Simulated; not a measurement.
Starting structure for the (111)B surface of zinc-blende AlAs, As-terminated, NH2 on every top atom (bottom of the slab: 3 H on 4 bottom sites).

```yaml
crystal:
  lattice:
    - [8.10148, 0.00000, 0.00000]
    - [-4.05074, 7.01609, 0.00000]
    - [0.00000, 0.00000, 31.00000]
  atoms:
    - { symbol: Al, position: [0.33333, 0.16667, 0.31211] }
    - { symbol: Al, position: [0.83333, 0.16667, 0.31211] }
    - { symbol: Al, position: [0.33333, 0.66667, 0.31211] }
    - { symbol: Al, position: [0.83333, 0.66667, 0.31211] }
    - { symbol: As, position: [0.16667, 0.33333, 0.33878] }
    - { symbol: As, position: [0.66667, 0.33333, 0.33878] }
    - { symbol: As, position: [0.16667, 0.83333, 0.33878] }
    - { symbol: As, position: [0.66667, 0.83333, 0.33878] }
    - { symbol: Al, position: [0.16667, 0.33333, 0.41880] }
    - { symbol: Al, position: [0.66667, 0.33333, 0.41880] }
    - { symbol: Al, position: [0.16667, 0.83333, 0.41880] }
    - { symbol: Al, position: [0.66667, 0.83333, 0.41880] }
    - { symbol: As, position: [0.00000, 0.00000, 0.44547] }
    - { symbol: As, position: [0.50000, 0.00000, 0.44547] }
    - { symbol: As, position: [0.00000, 0.50000, 0.44547] }
    - { symbol: As, position: [0.50000, 0.50000, 0.44547] }
    - { symbol: Al, position: [0.00000, 0.00000, 0.52549] }
    - { symbol: Al, position: [0.50000, 0.00000, 0.52549] }
    - { symbol: Al, position: [0.00000, 0.50000, 0.52549] }
    - { symbol: Al, position: [0.50000, 0.50000, 0.52549] }
    - { symbol: As, position: [0.33333, 0.16667, 0.55217] }
    - { symbol: As, position: [0.83333, 0.16667, 0.55217] }
    - { symbol: As, position: [0.33333, 0.66667, 0.55217] }
    - { symbol: As, position: [0.83333, 0.66667, 0.55217] }
    - { symbol: Al, position: [0.33333, 0.16667, 0.63218] }
    - { symbol: Al, position: [0.83333, 0.16667, 0.63218] }
    - { symbol: Al, position: [0.33333, 0.66667, 0.63218] }
    - { symbol: Al, position: [0.83333, 0.66667, 0.63218] }
    - { symbol: As, position: [0.16667, 0.33333, 0.65886] }
    - { symbol: As, position: [0.66667, 0.33333, 0.65886] }
    - { symbol: As, position: [0.16667, 0.83333, 0.65886] }
    - { symbol: As, position: [0.66667, 0.83333, 0.65886] }
    - { symbol: H, position: [0.33333, 0.16667, 0.26114] }
    - { symbol: H, position: [0.83333, 0.16667, 0.26114] }
    - { symbol: H, position: [0.33333, 0.66667, 0.26114] }
    - { symbol: N, position: [0.16667, 0.33333, 0.72015] }
    - { symbol: H, position: [0.26788, 0.33333, 0.73886] }
    - { symbol: H, position: [0.06545, 0.33333, 0.73886] }
    - { symbol: N, position: [0.66667, 0.33333, 0.72015] }
    - { symbol: H, position: [0.76788, 0.33333, 0.73886] }
    - { symbol: H, position: [0.56545, 0.33333, 0.73886] }
    - { symbol: N, position: [0.16667, 0.83333, 0.72015] }
    - { symbol: H, position: [0.26788, 0.83333, 0.73886] }
    - { symbol: H, position: [0.06545, 0.83333, 0.73886] }
    - { symbol: N, position: [0.66667, 0.83333, 0.72015] }
    - { symbol: H, position: [0.76788, 0.83333, 0.73886] }
    - { symbol: H, position: [0.56545, 0.83333, 0.73886] }
```

The numbers are results of PBE (plane waves to 420 eV, PAW), not measurements.

Model: 47-atom slab, 14.8 Å thick at the start with caps and adatoms, 3x3x1 mesh, Fermi-Dirac 0.025 eV, dipole correction, 8 atoms held, the rest relaxed; no symmetry held; spin-polarised, no spin-orbit, no U. Held atoms (counted from 1): 9, 10, 11, 12, 13, 14, 15, 16.

**Question.** Which atoms move most when this structure relaxes, how far, and what energy is gained?

**Answer.** the energy falls by 1.87 eV. It is one candidate, not shown to be the stable structure of the face. Moves over a fifth of the largest (Å, atoms counted from 1):

```json
[
 {"atom": "H40", "Δx": "-0.25", "Δy": "0.80", "Δz": "-0.36"},
 {"atom": "H44", "Δx": "0.21", "Δy": "0.79", "Δz": "-0.36"},
 {"atom": "H47", "Δx": "0.27", "Δy": "0.73", "Δz": "-0.33"},
 {"atom": "H37", "Δx": "-0.24", "Δy": "0.74", "Δz": "-0.32"},
 {"atom": "Al4", "Δx": "0.00", "Δy": "0.00", "Δz": "0.65"},
 {"atom": "H46", "Δx": "0.01", "Δy": "-0.14", "Δz": "-0.30"},
 {"atom": "H43", "Δx": "-0.09", "Δy": "-0.15", "Δz": "-0.27"},
 {"atom": "H38", "Δx": "0.03", "Δy": "-0.15", "Δz": "-0.27"},
 {"atom": "H41", "Δx": "0.05", "Δy": "-0.12", "Δz": "-0.28"},
 {"atom": "N42", "Δx": "-0.22", "Δy": "-0.12", "Δz": "-0.08"},
 {"atom": "N36", "Δx": "0.17", "Δy": "-0.15", "Δz": "-0.05"},
 {"atom": "N39", "Δx": "0.18", "Δy": "-0.10", "Δz": "-0.08"},
 {"atom": "N45", "Δx": "-0.13", "Δy": "-0.15", "Δz": "-0.07"}
]
```

Path of the relaxation:

```csv
step,E − E_final (eV)
1,1.871
3,1.048
6,0.138
8,0.088
12,0.021
14,0.003
17,0.000
19,0.000
```
